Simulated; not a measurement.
# How far PBE and r2SCAN part for RbCl, pressure 30 GPa

The reference is RbCl in the rock salt structure (space group Fm-3m, No. 225; a = 6.6978 Å).

(Cell as relaxed with PBE.)

Levels (PAW): PBE (420 eV, spin-orbit coupling left out); r2SCAN (500 eV, no spin-orbit coupling).

Each level relaxes its own structure.

```tsv
base	PBE	r2SCAN
volume per atom	37.56 Å³	36.16 Å³
lattice parameter a	12.657 bohr	12.498 bohr
band gap	4.84 eV	5.55 eV
```

Now apply this change: a hydrostatic pressure of 30 GPa.

```tsv
quantity	PBE	r2SCAN
lattice parameter a	10.560 bohr	10.565 bohr
electron mass	1.2 mₑ along k, 0.38 mₑ across (at X)	1.1 mₑ along k, 0.37 mₑ across (at X)
shift of the gap caused by the change	+0.02 eV	-0.27 eV
```

PBE's lattice parameter a lies 0.005 bohr below r2SCAN's (0.0 %); PBE's shift of the gap caused by the change lies 0.285 eV above r2SCAN's. Neither level is exact; r2SCAN is the comparison here, not a measurement.

Load acts through the strain it causes; cell and atoms are relaxed under it. Masses are band curvatures over ±0.01 Å⁻¹ around the edge. Along k means along the line from Γ to the band edge. Stability against distortions was not tested. The rock salt structure was kept under pressure, and no other phases were tried. Real RbCl turns to the CsCl structure far below 30 GPa, so the compressed cell is hypothetical.
